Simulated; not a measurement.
monoclinic HfO2: the defect Al on the Hf site + O vacancy (Al_Hf+V_O)

Computed with PBE, PAW (plane waves to 420 eV). A 2×2×2 supercell of 96 sites was used; the energies come from a 2×2×2 shifted sampling of its zone. Sites at the start: the Hf site; O(1,3-fold) 2.15 Å away. Energies of charged states are corrected for periodic images (point charge plus alignment at distant sites). Dielectric constants: PBE linear response of the host. Host gap at this level: 4.04 eV. These values are not converged in cell size to better than tenths of an eV. The semilocal functional narrows the gap, so deep levels can fall outside it. Spin–orbit coupling is left out, which matters for these heavy elements. Each state is the lowest found from its start.

Formation energies E_f are given with the Fermi level at the valence-band maximum. Chemical conditions: O-rich (Δμ(Hf) = -10.38 eV, Δμ(O) = 0.00 eV, Δμ(Al) = -7.45 eV, bounded by corundum; only phases computed here count, gases as isolated molecules at 0 K). Reference phases: Al: fcc Al, Hf: hcp Hf, O: O2 molecule in a box.

| charge | moment (μB) | point group | largest move off a lattice site (Å) | image correction with alignment (eV) | E_f, O-rich (eV) |
|---|---|---|---|---|---|
| +1 | not spin-polarised | C1 | 0.73 | -0.30 | 1.76 |
| 0 | 1.0 | C1 | 0.47 | 0.00 | 5.03 |

Point groups are those of the whole cell at tolerances of 0.03 and 0.1 Å ("near" where only the looser one holds); none is given for unsettled states.

Transition levels above the valence-band maximum: ε(+1/0) = 3.26 eV. Only charges +1 and 0 were computed. Charge -1, with a second electron in the vacancy, wasn't tried, so whether 0 is ever the most stable charge is left open.

Flagged in the runs: a host whose relaxation on this sampling wasn't shown to rest, a strain field that reaches the edge of the cell.

All states together cost roughly 5 core-hours.
